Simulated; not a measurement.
TmPd₃ (Pm-3m, No. 221), treated with LDA (PAW).

Settings: plane-wave cutoff 500 eV, 14×14×14 k mesh, Fermi–Dirac smearing 0.1 eV, spin-polarised start, scalar-relativistic PAW data made under PBE.

Cell (relaxed at this level):

```cif
data_Pd3Tm
_chemical_formula_sum 'Tm1 Pd3'
_space_group_name_H-M_alt 'Pm-3m'
_space_group_IT_number 221
_space_group_name_Hall '-P 4 2 3'
_cell_length_a 3.99635
_cell_length_b 3.99635
_cell_length_c 3.99635
_cell_angle_alpha 90.000
_cell_angle_beta 90.000
_cell_angle_gamma 90.000
loop_
_atom_site_label
_atom_site_type_symbol
_atom_site_symmetry_multiplicity
_atom_site_Wyckoff_symbol
_atom_site_fract_x
_atom_site_fract_y
_atom_site_fract_z
_atom_site_occupancy
Tm1 Tm 1 a 0.00000 0.00000 0.00000 1
Pd1 Pd 3 c 0.00000 0.50000 0.50000 1
```

**Question.** What does this level give for the magnetic moment (largest site, within a sphere)?

**Answer.** 
- magnetic moment (largest site, within a sphere): 1.59 μB

The run finds no gap.

Note: the magnetic order was assumed, not searched for or taken from measurement; the 4f shell is treated without U or exact exchange, so its levels and filling can be wrong.

Moments are spin moments.

Spin–orbit coupling is not included.

Static lattice: no zero-point or thermal effects.
